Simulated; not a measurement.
Pressure series in NaHF2

Take NaHF$_{2}$ (space group R-3m, No. 166; a = 3.4268 Å, c = 13.7144 Å (hexagonal axes)) as the base.

Cell and atoms are relaxed at each pressure.

Level of theory: r2SCAN, spin-orbit coupling left out, earlier PAW set.

```csv
pressure (GPa),volume per atom (Å³/atom)
-2,12.435
-1,?
0,11.623
0.3,11.524
0.7,11.401
1.5,11.172
5,10.384
7.5,9.955
10,9.593
```

Question: Fit the third-order Birch–Murnaghan form P(V) = (3B₀/2)[(V₀/V)^(7/3) − (V₀/V)^(5/3)]·[1 + (3/4)(B₀′ − 4)((V₀/V)^(2/3) − 1)] (squares taken in P) to the rows shown and predict the withheld row.

Answer: Least squares on the printed values gives V₀ = 11.627 Å³/atom, B₀ = 34.7 GPa, B₀′ = 4.2; this predicts 11.991 Å³/atom, and the run gives 11.991 Å³/atom, in agreement.

Load acts through the strain it causes; cell and atoms are relaxed under it. No phonon test of stability was made. No other phases were tried under pressure.
